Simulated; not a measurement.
**Pressure series in Cs2AgBiBr6**

Consider Cs$_{2}$AgBiBr$_{6}$ (space group Fm-3m, No. 225; a = 10.996 Å).

Cell and atoms are relaxed at each pressure.

The values are results of LDA, no spin-orbit coupling, not measurements.

```csv
P (GPa),V (Å³/atom)
-2.01,35.799
-1.00,34.355
0.30,32.939
0.70,32.572
1.50,31.907
2.99,30.850
5.00,29.687
7.50,28.522
10.00,27.563
```

Fit a third-order Birch–Murnaghan equation of state.

Least squares on P(V) = (3B₀/2)[(V₀/V)^(7/3) − (V₀/V)^(5/3)]·[1 + (3/4)(B₀′ − 4)((V₀/V)^(2/3) − 1)] gives V₀ = 33.24 Å³/atom, B₀ = 33 GPa and B₀′ = 5.1.

Between the base and pressure 3 GPa the gap moves from 0.94 eV to 0.81 eV, a mean slope of -44 meV/GPa.

Spin-orbit coupling, missing from the scalar runs, can matter with Bi. Load acts through the strain it causes; cell and atoms are relaxed under it. Whether these cells are dynamically stable was not tested. No other phases were tried under pressure.
